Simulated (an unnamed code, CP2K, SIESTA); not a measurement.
## One structure in several programs: Ti₂Te₂P (R-3m, 5 atoms in the cell)

Self-consistent single point.

```xyz
5
Lattice="1.8252 1.0538 9.9445 -1.8252 1.0538 9.9445 0.0000 -2.1075 9.9445" Properties=species:S:1:pos:R:3 pbc="T T T"
Ti     0.0000     0.0000    18.5612
Ti     0.0000     0.0000    11.2722
Te     0.0000     0.0000     6.8095
Te     0.0000     0.0000    23.0239
P      0.0000     0.0000     0.0000
```

Shared settings, as the unnamed code writes them: kpoints.mp_grid.grid = 6 6 6; scf.occupations.method = fermi_dirac; scf.occupations.width = 0.1 eV. Potentials and cutoffs stand in the table.

```json
[
 {"code": "SIESTA", "model": "GGA PBEsol, numerical atomic orbitals DZP, PseudoDojo PBEsol standard norm-conserving potentials (rewritten from UPF to PSML)", "pressure (GPa)": "-3.77", "largest force (eV/Å)": "0.297", "cutoff": "grid 300 Ry"},
 {"code": "CP2K", "model": "PBEsol, GPW, DZVP-MOLOPT-SR-GTH basis, GTH-PBE potentials (GTH_POTENTIALS)", "pressure (GPa)": "-1.56", "largest force (eV/Å)": "0.314", "cutoff": "grid 600 Ry"},
 {"code": "unnamed code", "model": "PBEsol, PAW files made with PBE", "pressure (GPa)": "-3.10", "largest force (eV/Å)": "0.199", "cutoff": "default"}
]
```

Size of the force on each atom (eV/Å): Sizes of forces hide their directions.

```json
[
 {"code": "SIESTA", "Ti1": "0.297", "Ti2": "0.297", "Te3": "0.127", "Te4": "0.127", "P5": "0.000"},
 {"code": "CP2K", "Ti1": "0.314", "Ti2": "0.314", "Te3": "0.144", "Te4": "0.144", "P5": "0.000"},
 {"code": "unnamed code", "Ti1": "0.199", "Ti2": "0.199", "Te3": "0.053", "Te4": "0.053", "P5": "0.000"}
]
```

On the unnamed code's run: spin-orbit coupling is off. Spin polarisation is off; with an odd number of electrons in the cell that forces a metal, and a magnetic state may lie lower.

The spread over the programs that give each value: pressure within 2.21 GPa; largest force within 0.115 eV/Å.

SIESTA and CP2K use small atom-centred bases, whose incompleteness enters pressures, forces and empty levels differently from a plane-wave cutoff. The unnamed code's pressure is given at a fixed set of plane waves, as the other plane-wave codes print theirs; with its correction for the finite basis it is -3.07 GPa.

The starting cell comes from a database of computed structures (which also holds hypothetical and non-ambient phases and stackings), without a prior relaxation at this level.

Left out of this page: Elk (not drawn, or without a comparable value).

Keys are those of the unnamed code.
